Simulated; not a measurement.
Base system: Zr in the hcp (Mg type) structure (space group P6_3/mmc, No. 194; a = 3.230 Å, c = 5.179 Å; relaxed with 0.1 eV smearing). Axes: x lies along a and z along c of the hexagonal cell.

The values are results of plane-wave PAW DFT at the PBE level (unnamed code 420 eV), spin-orbit coupling left out, not measurements.

Strains are applied to the cell and any free atomic positions relax.

One change was made to it. Results:

The pressure (mean of the normal stresses, compression positive) goes from zero to -9.0 GPa; the energy goes up by 91 meV/atom; the band gap is still zero.

**Question.** Name the change that was made.
A. isotropic strain +4.03 %
B. uniaxial strain ε_xx = +5.71 %
C. strain tensor (xx, yy, zz, yz, xz, xy) = (−0.71, −0.48, −0.12, −1.32, −0.82, +0.10) %

**Answer.** A, isotropic strain +4.03 %. For comparison, the energy relative to the base in the other runs: strain tensor (xx, yy, zz, yz, xz, xy) = (−0.71, −0.48, −0.12, −1.32, −0.82, +0.10) % gives +3.0 meV/atom; uniaxial strain ε_xx = +5.71 % gives +28 meV/atom.

No phonon test of stability was made. The final runs are not spin-polarised.
